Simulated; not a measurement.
A 97-atom cell of Mg interstitial in polar orthorhombic HfO2, charge +1, off equilibrium (a step of a relaxation). Calculation: PBE, PAW (plane waves to 420 eV). 2×2×2 shifted k-points, spin-polarised from a moment of 1 μB. The relaxation began from the geometry relaxed at the charge before, with small random moves. Other starts of this defect can end lower.

```
97
Lattice="10.588 0.000 0.000 0.000 10.138 0.000 0.000 0.000 10.202" Properties=species:S:1:pos:R:3 pbc="T T T"
Hf     0.209     1.366     1.328
Hf     2.448     1.217     3.870
Hf     2.859     3.680     1.210
Hf     5.142     3.711     3.914
O      0.720     0.310     3.099
O      1.276     2.726     0.003
O      1.595     2.666     2.507
O      1.932     0.326     0.530
O      3.395     4.872     3.073
O      3.925     2.301    -0.015
O      4.167     2.421     2.559
O      4.651     4.689     0.603
Hf     0.120     1.357     6.429
Hf     2.482     1.321     8.934
Hf     2.894     3.855     6.720
Hf     5.230     3.698     8.994
O      0.750     0.313     8.218
O      0.861     2.631     5.020
O      1.450     2.672     7.615
O      1.898     0.340     5.705
O      3.477     4.771     8.402
O      3.435     2.746     5.008
O      4.130     2.393     7.635
O      4.582     4.792     5.790
Hf     0.179     6.364     1.360
Hf     2.555     6.599     3.863
Hf     2.826     8.803     1.283
Hf     5.150     8.802     3.858
O      0.689     5.262     3.201
O      1.224     7.761     0.052
O      1.419     7.787     2.580
O      1.938     5.420     0.605
O      3.363     9.759     3.094
O      3.885     7.409     0.061
O      4.091     7.449     2.586
O      4.594     9.791     0.590
Hf     0.203     6.447     6.383
Hf     2.479     6.466     9.025
Hf     2.828     8.816     6.452
Hf     5.159     8.745     9.016
O      0.854     5.327     8.123
O      1.204     7.776     5.154
O      1.454     7.785     7.703
O      1.931     5.304     5.540
O      3.442     9.822     8.204
O      3.879     7.494     5.129
O      4.091     7.415     7.712
O      4.488     9.929     5.583
Hf     5.471     1.353     1.331
Hf     7.687     1.316     3.891
Hf     8.091     3.689     1.282
Hf    10.034     3.760     3.958
O      5.987     0.342     3.127
O      6.574     2.708     0.083
O      6.737     2.749     2.641
O      7.260     0.332     0.615
O      8.540     4.813     3.044
O      9.217     2.328     0.063
O      9.331     2.318     2.611
O      9.890     4.710     0.588
Hf     5.520     1.235     6.548
Hf     7.849     1.310     9.027
Hf     8.008     3.802     6.564
Hf    10.449     3.715     8.974
O      6.075     0.288     8.298
O      6.266     2.621     5.203
O      6.779     2.664     7.772
O      7.209     0.286     5.716
O      8.707     4.743     8.310
O      8.864     2.449     5.200
O      9.403     2.361     7.724
O      9.793     4.748     5.764
Hf     5.483     6.394     1.340
Hf     7.730     6.486     3.878
Hf     8.147     8.787     1.331
Hf    10.379     8.788     3.870
O      5.968     5.461     3.169
O      6.540     7.780     0.065
O      6.715     7.823     2.600
O      7.232     5.402     0.573
O      8.643     9.784     3.158
O      9.196     7.404     0.067
O      9.376     7.402     2.613
O      9.893     9.814     0.594
Hf     5.497     6.445     6.437
Hf     7.801     6.437     9.015
Hf     8.140     8.764     6.444
Hf    10.444     8.792     8.992
O      6.117     5.356     8.182
O      6.507     7.830     5.162
O      6.761     7.779     7.728
O      7.204     5.407     5.646
O      8.705     9.784     8.231
O      9.162     7.417     5.161
O      9.425     7.386     7.711
O      9.848     9.831     5.645
Mg     2.026     3.903     4.037
```

Q: Which atoms (counted from 1) feel the largest forces, and how much energy is released by the end of this relaxation?

A: 
| atom | Fx | Fy | Fz | size (eV/Å) |
|---|---|---|---|---|
| Hf52 | -1.40 | 0.00 | 0.05 | 1.40 |
| Hf3 | 0.86 | 0.42 | -0.55 | 1.10 |
| Hf37 | -0.44 | -0.72 | 0.66 | 1.07 |
| Hf2 | 0.12 | -0.77 | 0.60 | 0.98 |
| Mg97 | 0.72 | 0.57 | 0.19 | 0.94 |
| Hf4 | -0.26 | 0.83 | -0.27 | 0.91 |
Relaxation lowers the energy by 0.60 eV.
